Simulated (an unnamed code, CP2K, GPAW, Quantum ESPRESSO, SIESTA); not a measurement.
# Code comparison for SnAu (P6_3/mmc, 4 atoms in the cell)

Self-consistent single point.

```
SnAu
1.0
    4.35623     0.00000     0.00000
   -2.17812     3.77261     0.00000
    0.00000     0.00000     5.58785
Sn Au
2 2
Direct
  0.66667   0.33333   0.75000
  0.33333   0.66667   0.25000
  0.00000   0.00000   0.50000
  0.00000   0.00000   0.00000
```

Shared settings, as the unnamed code writes them: kpoints.mp_grid.grid = 9 9 6; scf.occupations.method = fermi_dirac; scf.occupations.width = 0.1 eV. Potentials and cutoffs stand in the table.

```csv
code,model,pressure (GPa),cutoff
SIESTA,"GGA PBEsol, numerical atomic orbitals DZP, PseudoDojo PBEsol standard norm-conserving potentials (rewritten from UPF to PSML)",-2.43,grid 400 Ry
GPAW,"PBEsol, GPAW PAW datasets PBEsol (made by gpaw-setup)",-1.51,550 eV
CP2K,"PBEsol, GPW, DZVP-MOLOPT-SR-GTH basis, GTH-PBE potentials (GTH_POTENTIALS)",3.79,grid 500 Ry
unnamed code,"PBEsol, PAW files made with PBE",-1.64,default
Quantum ESPRESSO,"PBEsol, SSSP 1.1.2 efficiency (PBE) pseudopotentials",-1.78,60 Ry
```

On the unnamed code's run: spin-orbit coupling is off.

The spread over the programs that give each value: pressure within 6.22 GPa.

SIESTA and CP2K use small atom-centred bases, whose incompleteness enters pressures, forces and empty levels differently from a plane-wave cutoff. The unnamed code's pressure is given at a fixed set of plane waves, as the other plane-wave codes print theirs. In the pressure, CP2K (by 5.43) lies more than 1 GPa from the median of the plane-wave programs.

The starting cell comes from a database of computed structures (which also holds hypothetical and non-ambient phases and stackings), without a prior relaxation at this level. Its lattice was rescaled by a random factor within 2.5 % of one.

Left out of this page: FLEUR (not drawn, or without a comparable value).

Keys are those of the unnamed code.
